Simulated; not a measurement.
## Convergence study of the k-point mesh for a (110) slab of CuZn (cut from a parent of space group no. 221; 10 atoms in the cell)

```xyz
10
Lattice="2.9411 0.0000 0.0000 0.0000 4.1594 0.0000 0.0000 0.0000 22.3188" Properties=species:S:1:pos:R:3 pbc="T T T"
Zn     1.4706     1.0399     7.0000
Cu     0.0000     3.1196     7.0000
Zn     1.4706     3.1196     9.0797
Cu     0.0000     1.0399     9.0797
Zn     1.4706     1.0399    11.1594
Cu     0.0000     3.1196    11.1594
Zn     1.4706     3.1196    13.2391
Cu     0.0000     1.0399    13.2391
Zn     1.4706     1.0399    15.3188
Cu     0.0000     3.1196    15.3188
```

Computed with PBE, PAW files (plane waves).

Base settings: basis.ecutwfc = 420 eV; kpoints.mp_grid.grid = 5 4 1; hamiltonian.xc = pbe; hamiltonian.pseudopotentials = {kind: paw} (the program's default PAW files); scf.occupations.method = gaussian; scf.occupations.width = 0.1 eV.

Only quantities that move along the ladder and can be compared are tabulated.

The count of work is k-points × plane waves × bands × iterations; it is no time. Core times come from one kind of shared machine, to one figure; runs under 30 s give none.

The starting cell has typed, rounded lattice constants, without a prior relaxation at this level. The slab is cut from that crystal, and its faces are unrelaxed. Its lattice was rescaled by up to half a per cent. Spin polarisation is off. Without a gap this mesh is coarse (it stands for a supercell whose shortest in-plane vector is 15 Å).

```csv
kpoints.mp_grid.grid,free energy less the last step's (meV/atom),largest difference of a force vector from the last step's (eV/Å),count of work / last,core time / last (rough)
2 2 1,37.32,0.597,0.030,–
3 2 1,-0.55,0.409,0.026,–
3 3 1,38.41,0.125,0.028,–
4 3 1,-6.37,0.112,0.039,–
5 3 1,1.20,0.120,0.039,–
5 4 1,9.27,0.069,0.055,–
6 4 1,5.11,0.068,0.078,–
7 5 1,-2.76,0.077,0.078,–
8 6 1,2.62,0.034,0.12,–
10 7 1,1.96,0.051,0.15,0.2
11 8 1,-2.79,0.019,0.18,0.2
13 9 1,-1.64,0.022,0.21,0.2
15 11 1,-1.47,0.012,0.27,0.3
18 13 1,-1.00,0.024,0.42,0.4
21 15 1,-0.90,0.017,0.53,0.5
24 17 1,-0.20,0.019,0.71,0.7
29 20 1,0.00,0.000,1.0,1
```

Coarsest kpoints.mp_grid.grid that holds the forces within 0.01 eV/Å: not settled: the last two steps still differ by 0.019 eV/Å, over half the tolerance, so the ladder does not show it.

Coarsest kpoints.mp_grid.grid that holds the free energy within 0.5 meV/atom of the last step, with all finer ones: 24 17 1; the step before is off by 0.90 meV/atom.

Keys are those of the program.
